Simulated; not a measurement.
# A constructed model of the (100) surface of silicon, top plane replaced by Bi dimers, 2x1 (bottom of the slab: dihydride, held)

Method: HSE06, at the PBE geometry (plane waves to 420 eV, PAW).

Set-up: 20 atoms, 11.2 Å thick at the start with caps and adatoms (thin: gaps and levels are the slab's own); mesh 2x4x1; 0.025 eV smearing; dipole correction on; single point; on the structure that PBE left under its start's symmetry; no spin, no spin-orbit, no U. It is one candidate, not shown to be the stable structure of the face.

```yaml
gap_of_the_slab_on_its_k_mesh: 1.01 eV
highest_filled_level_below_the_top_vacuum_level: 4.37 eV
cost: roughly 9 core-minutes
```
